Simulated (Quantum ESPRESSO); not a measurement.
Quantum ESPRESSO run on WSe₂ (P6_3/mmc, 6 atoms in the cell): self-consistent single point

Level of theory: LDA (PZ), GBRV 1.5 ultrasoft (LDA) pseudopotentials (plane waves; Quantum ESPRESSO).

Input:

```fortran
&control
  calculation = 'scf',
  prefix = 'WSe2',
  outdir = './work',
  pseudo_dir = './',
  tprnfor = .true.,
  tstress = .true.,
/
&system
  ibrav = 0,
  nat = 6,
  ntyp = 2,
  ecutwfc = 40,
  ecutrho = 320,
  occupations = 'fixed',
  nbnd = 28,
/
&electrons
  conv_thr = 1.0e-11,
/
ATOMIC_SPECIES
W    183.8400  w_lda_v1.2.uspp.F.UPF
Se    78.9710  se_lda_v1.uspp.F.UPF
CELL_PARAMETERS bohr
   6.267485092     0.000000000     0.000000000
  -3.133742546     5.427801308     0.000000000
   0.000000000     0.000000000    25.933567654
ATOMIC_POSITIONS angstrom
W     1.658305140    0.957422919   10.292589750
W     0.000000000    1.914845838    3.430863250
Se    0.000000000    1.914845838   11.953127563
Se    1.658305140    0.957422919    1.770325437
Se    1.658305140    0.957422919    5.091401063
Se    0.000000000    1.914845838    8.632051937
K_POINTS automatic
9 9 2  0 0 0
```

Output (repeated stretches shortened):

```
     Message from routine setup:
     using ibrav=0 with symmetry is DISCOURAGED, use correct ibrav instead
     G-vector sticks info
     --------------------
     sticks:   dense  smooth     PW     G-vecs:    dense   smooth      PW
     Sum         859     433    127                85197    30177    5055

     bravais-lattice index     =            0
     lattice parameter (alat)  =       6.2675  a.u.
     unit-cell volume          =     882.2253 (a.u.)^3
     number of atoms/cell      =            6
     number of atomic types    =            2
     number of electrons       =        52.00
     number of Kohn-Sham states=           28
     kinetic-energy cutoff     =      40.0000  Ry
     charge density cutoff     =     320.0000  Ry
     scf convergence threshold =      1.0E-11
     mixing beta               =       0.7000
     number of iterations used =            8  plain     mixing
     Exchange-correlation= SLA  PZ   NOGX NOGC
                           (   1   1   0   0   0   0   0)

     crystal axes: (cart. coord. in units of alat)
               a(1) = (   1.000000   0.000000   0.000000 )
               a(2) = (  -0.500000   0.866025   0.000000 )
               a(3) = (   0.000000   0.000000   4.137795 )

     reciprocal axes: (cart. coord. in units 2 pi/alat)
               b(1) = (  1.000000  0.577350 -0.000000 )
               b(2) = (  0.000000  1.154701  0.000000 )
               b(3) = (  0.000000 -0.000000  0.241675 )

     ./w_lda_v1.2.uspp.F.UPF
     Pseudo is Ultrasoft + core correction, Zval = 14.0
     Using radial grid of  923 points,  8 beta functions with:
     Q(r) pseudized with  6 coefficients,  rinner =    1.350   1.350   1.350
                                                       1.350   1.350   1.350
                                                       1.350

     ./se_lda_v1.uspp.F.UPF
     Pseudo is Ultrasoft + core correction, Zval =  6.0
     Using radial grid of  877 points,  6 beta functions with:
     Q(r) pseudized with  8 coefficients,  rinner =    1.300   1.300   1.300
                                                       1.300   1.300

     atomic species   valence    mass     pseudopotential
     W                14.00   183.84000     W ( 1.00)
     Se                6.00    78.97100     Se( 1.00)

     24 Sym. Ops., with inversion, found (12 have fractional translation)

   Cartesian axes

     site n.     atom                  positions (alat units)
         1        W      tau(   1) = (   0.5000000   0.2886751   3.1033462  )
         2        W      tau(   2) = (   0.0000000   0.5773503   1.0344487  )
         3        Se     tau(   3) = (   0.0000000   0.5773503   3.6040193  )
         4        Se     tau(   4) = (   0.5000000   0.2886751   0.5337755  )
         5        Se     tau(   5) = (   0.5000000   0.2886751   1.5351219  )
         6        Se     tau(   6) = (   0.0000000   0.5773503   2.6026730  )

     number of k points=    24
                       cart. coord. in units 2pi/alat
        k(    1) = (   0.0000000   0.0000000   0.0000000), wk =   0.0123457
        k(    2) = (   0.0000000   0.0000000  -0.1208373), wk =   0.0123457
        k(    3) = (   0.0000000   0.1283001   0.0000000), wk =   0.0740741
   [... 21 lines left out ...]

     Dense  grid:    85197 G-vectors     FFT dimensions: (  36,  36, 150)

     Smooth grid:    30177 G-vectors     FFT dimensions: (  25,  25, 108)

     Initial potential from superposition of free atoms

     starting charge      51.7992, renormalised to      52.0000

     negative rho (up, down):  1.250E-01 0.000E+00

     Self-consistent Calculation

     iteration #  1     ecut=    40.00 Ry     beta= 0.70
     Davidson diagonalization with overlap
     ethr =  1.00E-02,  avg # of iterations =  2.0

     Threshold (ethr) on eigenvalues was too large:
     Diagonalizing with lowered threshold

     Davidson diagonalization with overlap
     ethr =  2.35E-04,  avg # of iterations =  1.8

     negative rho (up, down):  1.287E-01 0.000E+00

     total energy              =    -491.42819084 Ry
     estimated scf accuracy    <       0.14072084 Ry

     iteration #  2     ecut=    40.00 Ry     beta= 0.70
     Davidson diagonalization with overlap
     ethr =  2.71E-04,  avg # of iterations =  2.0

     negative rho (up, down):  1.297E-01 0.000E+00

     total energy              =    -491.43201593 Ry
     estimated scf accuracy    <       0.10850306 Ry

     iteration #  3     ecut=    40.00 Ry     beta= 0.70
     Davidson diagonalization with overlap
     ethr =  2.09E-04,  avg # of iterations =  3.9

     negative rho (up, down):  1.308E-01 0.000E+00

     total energy              =    -491.45066391 Ry
     estimated scf accuracy    <       0.11341792 Ry

   [... 8 blocks of this kind left out ...]

     iteration # 12     ecut=    40.00 Ry     beta= 0.70
     Davidson diagonalization with overlap
     ethr =  1.61E-11,  avg # of iterations =  1.6

     negative rho (up, down):  1.310E-01 0.000E+00

     total energy              =    -491.46847701 Ry
     estimated scf accuracy    <          4.2E-09 Ry

     iteration # 13     ecut=    40.00 Ry     beta= 0.70
     Davidson diagonalization with overlap
     ethr =  8.08E-12,  avg # of iterations =  3.2

     negative rho (up, down):  1.310E-01 0.000E+00

     End of self-consistent calculation

          k = 0.0000 0.0000 0.0000 (  3773 PWs)   bands (ev):

   -64.7026 -64.7025 -28.9176 -28.9168 -28.8055 -28.8055 -28.8051 -28.8051
    -5.5057  -5.3945  -4.2638  -4.0691   2.8365   3.5006   6.4121   6.9065
     6.9065   6.9135   6.9135   8.0297   8.0297   8.0521   8.0521   8.2083
     8.6762   9.5301  12.2332  12.2339

          k = 0.0000 0.0000-0.1208 (  3796 PWs)   bands (ev):

   -64.7026 -64.7026 -28.9181 -28.9181 -28.8052 -28.8052 -28.8052 -28.8052
    -5.4538  -5.4538  -4.1634  -4.1634   3.1305   3.1305   6.9100   6.9100
     6.9100   6.9100   7.1445   7.1445   8.0407   8.0407   8.0407   8.0407
     9.3032   9.3032  12.2403  12.2403

   [... 22 blocks of this kind left out ...]

     highest occupied, lowest unoccupied level (ev):     9.5301   10.7698

!    total energy              =    -491.46847701 Ry
     estimated scf accuracy    <          1.6E-12 Ry

     The total energy is the sum of the following terms:
     one-electron contribution =    -202.50440404 Ry
     hartree contribution      =     120.30614748 Ry
     xc contribution           =    -199.37303349 Ry
     ewald contribution        =    -209.89718696 Ry

     convergence has been achieved in  13 iterations

     negative rho (up, down):  1.310E-01 0.000E+00

     Forces acting on atoms (cartesian axes, Ry/au):

     atom    1 type  1   force =     0.00000000    0.00000000    0.00000000
     atom    2 type  1   force =    -0.00000000   -0.00000000   -0.00000000
     atom    3 type  2   force =     0.00000000    0.00000000   -0.00901219
     atom    4 type  2   force =    -0.00000000   -0.00000000    0.00901219
     atom    5 type  2   force =    -0.00000000   -0.00000000   -0.00901219
     atom    6 type  2   force =     0.00000000    0.00000000    0.00901219

     Total force =     0.018024     Total SCF correction =     0.000003

     negative rho (up, down):  1.310E-01 0.000E+00
          total   stress  (Ry/bohr**3)                   (kbar)     P=      -56.56
  -0.00042537   0.00000000   0.00000000          -62.57        0.00        0.00
   0.00000000  -0.00042537  -0.00000000            0.00      -62.57       -0.00
   0.00000000  -0.00000000  -0.00030264            0.00       -0.00      -44.52

   JOB DONE.
```

The run converged in 13 iterations.

The starting cell comes from a database of computed structures (which also holds hypothetical and non-ambient phases and stackings), without a prior relaxation at this level. Its lattice was rescaled by a random factor within 2.5 % of one. Spin-orbit coupling is off. With a pressure of about -6 GPa the cell is away from its equilibrium volume at this level.

Cost on one core of a shared machine: roughly 2 min.
